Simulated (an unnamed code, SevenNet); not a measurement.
Na3Bi (P6₃/mmc, No. 194): properties by level of theory

| level (code) | equilibrium lattice constant a (Å) | c axis length (Å) | formation enthalpy (eV/atom) |
|---|---|---|---|
| SevenNet-0 | 5.484 | 9.794 | -0.381 |
| SevenNet-l3i5 | 5.494 | [?] | -0.396 |
| PBE (unnamed code) | [?] | 9.749 | -0.392 |

Problem. Fill in the missing entries.

Solution. 
- SevenNet-l3i5, c axis length (Å): 9.724
- PBE (unnamed code), equilibrium lattice constant a (Å): 5.477

The unnamed code's density-functional and Hartree–Fock values are scalar-relativistic unless marked +SOC, with PAW data made under PBE.

The computed numbers hold no vibrational or temperature effects.
